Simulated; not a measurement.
H on the 1x1 (110) surface of bcc W, one in a 2x2 cell, energies for each (28.7 Å²). Energies are against ½ H2(g), without zero-point or thermal terms; each row is named by its start.

Calculation: PBE (plane waves to 420 eV, PAW).

Q: Which site binds most strongly?
A. top W
B. hollow W-W-W
C. bridge W-W (span 3.2 Å)
D. bridge W-W (span 2.8 Å)

A: B, hollow W-W-W. Adsorption energies: hollow W-W-W -0.80 eV; bridge W-W (span 2.8 Å) -0.71 eV; bridge W-W (span 3.2 Å) -0.58 eV; top W -0.08 eV.
